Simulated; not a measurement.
**H on the 1x1 (10-10) surface of wurtzite ZnO (cut with top plane O + Zn), one in a 2x1 cell, started at the site 'hollow O'**

These are r2SCAN, at the PBE geometry (plane waves to 500 eV, PAW) values and carry that method's errors.

Model: 33-atom slab, 9.4 Å thick at the start under the adsorbate (thin: gaps and levels are the slab's own), 3x4x1 mesh, Fermi-Dirac 0.01 eV, dipole correction, single point; no symmetry held, on the structure that PBE left; spin-polarised, no spin-orbit, no U, no dispersion correction. The starting moment vanished. The program's check for a lower electronic state was not made. At the end it is bonded to O. In PBE it is, or lies within 0.03 eV of, the lowest of the starts that converged; the order may differ at this level.

| Item | Result |
|---|---|
| adsorption energy against ½ H2(g) at the same level | 204 meV |
| change of the step from the bottom to the top vacuum level, against the clean slab | -1.60 eV |
| height of the binding atom over the mean of the host atoms within 0.3 Å of the top one | 0.900 Å |
| magnetic moment of the cell | 0.00 μB |
| nearest host atoms of the binding atom | O at 0.98 Å, Zn at 2.56 Å, Zn at 2.62 Å |
| note | the adsorbate left its starting site by 1.2 Å |
| cost | roughly 24 core-minutes |

A negative adsorption energy means that the adsorbate is more stable on the surface than in its reference.
